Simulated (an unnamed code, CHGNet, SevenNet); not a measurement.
## Mo3Ge (Pm-3n, No. 223; start mp-494): lattice constant a by level of theory

No measured value is used here.

| level (code) | value (Å) |
|---|---|
| CHGNet 0.3.0 (CHGNet) | 4.968 |
| SevenNet-0 (SevenNet) | 4.968 |
| LDA (unnamed code) | 4.878 |
| PBE (unnamed code) | ___ |
| PBEsol (unnamed code) | 4.908 |
| PBE-D3(BJ) (unnamed code) | 4.910 |
| PBE-D4 (unnamed code) | ___ |

Q: Fill in the missing entries.

A: 
- PBE (unnamed code), value (Å): 4.959
- PBE-D4 (unnamed code), value (Å): 4.920

CHGNet 0.3.0, SevenNet-0, LDA, PBE, PBEsol, PBE-D3(BJ), PBE-D4: the relaxation could not lower the start's symmetry, so the cell can be a saddle point above a distorted one. The unnamed code's density-functional and Hartree–Fock values are scalar-relativistic unless marked +SOC, with PAW data made under PBE.

Machine-learned potentials (CHGNet 0.3.0, SevenNet-0) are trained on DFT data, which may include these solids.

A start named mp-… is a Materials Project structure, which can be a computed phase never made.
